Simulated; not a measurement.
Starting geometry of a relaxation of a model of amorphous Pt$_{38}$P$_{10}$, as a machine-learned potential (CHGNet) left it. It is a model cell: composition and starting density were chosen by hand, and all elements were melted together.

```xyz
48
Lattice="9.1311 0.0000 0.0000 0.0000 9.1311 0.0000 0.0000 0.0000 9.1311" Properties=species:S:1:pos:R:3 pbc="T T T"
Pt     8.2198     5.7299     0.7177
Pt     2.4519     4.5499     3.7451
Pt     8.0202     7.1264     7.4413
Pt     0.4738     6.6749     3.8804
Pt     1.2350     4.2463     8.7908
Pt     2.8234     7.3050     5.1655
Pt     1.0570     5.5815     6.2898
Pt     3.0960     6.2270     8.1964
Pt     0.5534     2.9146     5.1018
Pt     6.9690     8.6425     0.4862
Pt     3.5644     4.2402     1.2351
Pt     0.7981     0.2143     4.7910
Pt     4.6875     5.0453     5.4454
Pt     5.2843     7.3356     6.9282
Pt     6.2204     4.3528     2.4973
Pt     7.3073     8.6160     5.2793
Pt     2.0546     1.7462     2.7134
Pt     4.3087     6.3384     2.8433
Pt     5.3678     1.2902     8.0860
Pt     0.0902     1.7486     7.6707
Pt     4.5695     9.0514     3.8659
Pt     4.6226     2.6037     4.1785
Pt     5.5535     6.2458     0.3981
Pt     7.5107     2.3402     0.7871
Pt     1.3741     8.3926     7.3456
Pt     0.1890     8.8539     2.0581
Pt     2.5414     1.5653     9.0007
Pt     3.2578     0.9848     6.2238
Pt     6.9958     0.7833     2.9651
Pt     3.8151     8.4269     1.1641
Pt     7.5481     5.3797     5.0054
Pt     6.9184     2.3197     5.9081
Pt     4.7681     1.7689     1.6237
Pt     9.1058     4.1232     2.6951
Pt     6.6501     4.6718     7.5129
Pt     3.8186     3.6178     7.6438
Pt     1.7736     6.3909     1.5190
Pt     7.1086     7.1282     2.7933
P      7.4343     2.8590     3.7543
P      5.6389     3.6966     0.2402
P      2.8883     3.2004     5.5996
P      0.6856     2.4488     1.0298
P      3.6396     8.5496     8.0177
P      2.3344     8.4723     3.1823
P      5.6731     6.9631     4.6401
P      8.7784     3.9644     7.0328
P      7.3718     0.3982     7.3950
P      0.3222     7.6298     0.1432
```

The numbers are results of PBE, scalar-relativistic without spin-orbit coupling (plane waves to 420 eV, PAW), not measurements. Sampling: one k-point at (1/4, 1/4, 1/4); Fermi-Dirac width 0.1 eV; no spin polarisation. One k-point is coarse where levels lie close to the Fermi energy, as here: forces can move by some tenths of an eV/Å on a denser mesh. The cell may change its volume and shape.

Cut-offs for bonds: Pt-Pt 3.30 Å, Pt-P 2.74 Å, P-P 2.57 Å.

Q: What does the relaxation do?

A: The energy falls by 60 meV/atom in 50 steps, and the largest force on an atom goes from 0.74 to 0.022 eV/Å. The calculation finished and met its thresholds. The volume changes by +0.9 %, to 768.2 Å³ (the energy change holds a step of up to some meV/atom where a fresh plane-wave basis is taken at the new cell). Stress components of up to 0.1 GPa stay. Mean coordination at one set of cut-offs (metal atoms count anions alone where O, N, F or Cl are present): Pt 10.53 to 9.89, P 6.40 to 6.00.

Q: Which 12 atoms move most, and how (Å, apart from the cell's own change and a common shift)?

A: 
```json
[
 {"atom": "Pt33", "dx": "0.77", "dy": "0.23", "dz": "-0.48"},
 {"atom": "Pt27", "dx": "-0.64", "dy": "0.10", "dz": "-0.68"},
 {"atom": "Pt20", "dx": "-0.60", "dy": "-0.17", "dz": "-0.67"},
 {"atom": "P42", "dx": "0.50", "dy": "-0.68", "dz": "0.32"},
 {"atom": "P39", "dx": "0.80", "dy": "0.23", "dz": "0.29"},
 {"atom": "P46", "dx": "-0.30", "dy": "-0.10", "dz": "0.78"},
 {"atom": "P40", "dx": "-0.26", "dy": "0.60", "dz": "0.52"},
 {"atom": "Pt14", "dx": "-0.51", "dy": "0.62", "dz": "-0.17"},
 {"atom": "Pt24", "dx": "0.77", "dy": "-0.04", "dz": "-0.24"},
 {"atom": "Pt25", "dx": "-0.70", "dy": "-0.15", "dz": "0.23"},
 {"atom": "Pt17", "dx": "0.63", "dy": "-0.37", "dz": "0.18"},
 {"atom": "Pt34", "dx": "0.63", "dy": "-0.24", "dz": "-0.29"}
]
```
